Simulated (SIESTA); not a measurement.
## Short convergence ladders for a (100) slab of MgF2 (cut from a parent of space group no. 136; 6 atoms in the cell)

```xyz
6
Lattice="4.5969 0.0000 0.0000 0.0000 3.0347 0.0000 0.0000 0.0000 18.1097" Properties=species:S:1:pos:R:3 pbc="T T T"
Mg     0.0000     0.0000    10.2041
Mg     2.2984     1.5174     7.9056
F      1.3929     0.0000     7.0000
F      0.9056     1.5174     9.2985
F      3.6913     1.5174    11.1097
F      3.2040     0.0000     8.8112
```

Base method: GGA PBE, numerical atomic orbitals DZP, PseudoDojo PBE standard norm-conserving potentials (rewritten from UPF to PSML) (SIESTA).

Base settings: XC.functional = GGA; XC.authors = PBE; potentials = PseudoDojo PBE standard; PAO.BasisSize = DZP; PAO.EnergyShift = 0.01 Ry; MeshCutoff = 400 Ry; kgrid.MonkhorstPack = 3 4 1; OccupationFunction = FD; ElectronicTemperature = 580.23 K; MaxSCFIterations = 150.

**The vacuum**

The mesh stays at the base's, so the ladder's end is converged at best in this setting alone.

Only quantities that move along the ladder and can be compared are tabulated; forces are left out, as grid noise moves with the cell; the gap is left out on so coarse a mesh.

| vacuum between outermost atoms (Å) | free energy less the last step's (meV/atom) |
|---|---|
| 3.0 | -30.40 |
| 4.0 | -3.04 |
| 5.0 | -0.76 |
| 6.0 | -0.12 |
| 7.0 | -0.34 |
| 8.0 | -0.26 |
| 10.0 | -0.06 |
| 12.0 | -0.20 |
| 14.0 | -0.14 |
| 17.0 | -0.50 |
| 20.0 | -0.15 |
| 25.0 | -0.28 |
| 30.0 | 0.00 |

Smallest vacuum between outermost atoms (Å) that holds the free energy within 1 meV/atom of the last step, with all finer ones: 5.0; the step before is off by 3.0 meV/atom.

**The k-point mesh**

Only quantities that move along the ladder and can be compared are tabulated.

```csv
kgrid.MonkhorstPack,free energy less the last step's (meV/atom),largest difference of a force vector from the last step's (eV/Å),gap on the mesh (eV)
2 2 1,37.88,0.063,5.596
2 3 1,6.20,0.015,5.639
3 4 1,0.84,0.006,5.654
4 5 1,0.36,0.002,5.644
4 6 1,0.10,0.001,5.655
5 7 1,0.05,0.000,5.644
5 8 1,0.02,0.000,5.647
6 9 1,0.01,0.000,5.646
7 11 1,0.00,0.000,5.647
9 13 1,0.00,0.000,5.645
10 15 1,0.00,0.000,5.644
12 17 1,0.00,0.000,5.644
14 20 1,0.00,0.000,5.644
```

Coarsest kgrid.MonkhorstPack that holds the free energy within 5 meV/atom of the last step, with all finer ones: 3 4 1; the step before is off by 6.2 meV/atom.

Coarsest kgrid.MonkhorstPack that holds the forces within 0.02 eV/Å of the last step, with all finer ones: 2 3 1; the step before is off by 0.063 eV/Å.

The gap on the mesh jumps up and down from mesh to mesh; it is no smooth measure of convergence.

**The cutoff of the real-space grid**

The mesh stays at the base's, so the ladder's end is converged at best in this setting alone.

Only quantities that move along the ladder and can be compared are tabulated; the gap is left out on so coarse a mesh.

```csv
MeshCutoff,free energy less the last step's (meV/atom),largest difference of a force vector from the last step's (eV/Å)
200 Ry (209 Ry used),-7.04,0.169
240 Ry (270 Ry used),-3.10,0.034
280 Ry (301 Ry used),-3.10,0.092
340 Ry (381 Ry used),-1.46,0.070
400 Ry (471 Ry used),-0.85,0.035
480 Ry (480 Ry used),-0.73,0.033
600 Ry (614 Ry used),-0.28,0.009
800 Ry (837 Ry used),0.00,0.000
```

Coarsest MeshCutoff that holds the free energy within 5 meV/atom of the last step, with all finer ones: 240 Ry (270 Ry used); the step before is off by 7.0 meV/atom.

Coarsest MeshCutoff that holds the forces within 0.02 eV/Å of the last step, with all finer ones: 600 Ry (614 Ry used); the step before is off by 0.033 eV/Å.

Two neighbours can agree and both be off: 240 Ry and 280 Ry differ by 0.01 meV/atom in the free energy, yet lie about 3.1 meV/atom from the last step.

On the base run: the starting cell has typed, rounded lattice constants, without a prior relaxation at this level. The slab is cut from that crystal, and its faces are unrelaxed. Its lattice was rescaled by up to half a per cent. Spin polarisation is off, though cut faces can carry moments; a gap of a slab can lie between surface states. Values carry the incompleteness of an atom-centred basis. In the base run, forces exceed 1 eV/Å.
